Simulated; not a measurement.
1T (CdI2-type) VI2 was calculated with BLYP (plane waves, PAW).

Numerical settings: plane-wave cutoff 520 eV, 12×12×6 k mesh (along the axes of the cell as run), Fermi–Dirac smearing 0.01 eV, ferromagnetic order (one V per cell, total moment 3 μB per cell), scalar-relativistic PAW data made under PBE.

Cell (relaxed at this level):

```
CELL_PARAMETERS angstrom
      4.23734     0.00000     0.00000
     -2.11867     3.66965     0.00000
      0.00000     0.00000    10.95551
ATOMIC_POSITIONS crystal
  V  0.00000 0.00000 0.00000
  I  0.33333 0.66667 0.14552
  I  0.66667 0.33333 0.85448
```

Problem. Predict the band gap, smallest direct gap on the k points sampled and direct gap at Γ.

Solution. 
- band gap: 1.28 eV
- smallest direct gap on the k points sampled: 1.29 eV
- direct gap at Γ: 1.87 eV

Note: the magnetic order was assumed, not searched for or taken from measurement; the cell comes from a level without a dispersion term, which matters for the spacing of layers, chains or molecules; the relaxation could not lower the start's symmetry, so the cell can be a saddle point above a distorted one; the cell has widely spaced layers and the level no dispersion term, so their spacing and the moduli can rest on weak binding.

Spin–orbit coupling is not included; with these elements it can move the gap by several tenths of an eV or more.

Computed values are for the static lattice.

Cost on a shared machine: around 50 core-minutes (rough).

The program is a first-principles code.
